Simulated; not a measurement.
# How the band gap of cubic perovskite LaAlO₃ (cubic high-temperature phase) moves with the method

No measured value is used here.

```
level (code)                                   value (eV)  cell (Å³/atom)
----------------------------------------  ---------------  --------------
LDA+SOC                          3.40 (indirect)           11.06
BLYP                                         [?]           11.06
RPBE                                         [?]           11.06
PBE-D4                                      3.54           10.85
rVV10                                       3.48           11.21
r²SCAN+SOC                       3.97 (indirect)           11.06
r²SCAN-D4                                   4.03           10.78
r²SCAN+rVV10                                3.99           10.78
dielectric-dependent PBE hybrid             5.19           11.06
PBE0+SOC                         5.55 (indirect)           11.06
r²SCAN0                                      [?]           11.06
Hartree–Fock                                 [?]           11.06
```

Question: What belongs in the gaps?

Answer: 
- BLYP, value (eV): 3.70
- RPBE, value (eV): 3.56
- r²SCAN0, value (eV): 5.92
- Hartree–Fock, value (eV): 13.02

Computed values are for a static lattice. Levels without +SOC have no spin–orbit coupling; where heavier elements are present it shifts gaps, mostly down, and can invert bands.  PBE-D4, rVV10, r²SCAN-D4, r²SCAN+rVV10: the gap is read on the k mesh or supercell of the run alone and can be too large. PBE-D4, rVV10, r²SCAN-D4, r²SCAN+rVV10: the relaxation could not lower the start's symmetry, so the cell can be a saddle point above a distorted one. Values are at the measured cell; PBE-D4 at the level's own equilibrium cell; rVV10 at the level's own relaxed cell; r²SCAN-D4 at the level's own equilibrium cell; r²SCAN+rVV10 at the level's own relaxed cell. Cutoffs and k meshes differ between the levels. The program's density-functional and Hartree–Fock values are scalar-relativistic unless marked +SOC, with PAW data made under PBE.
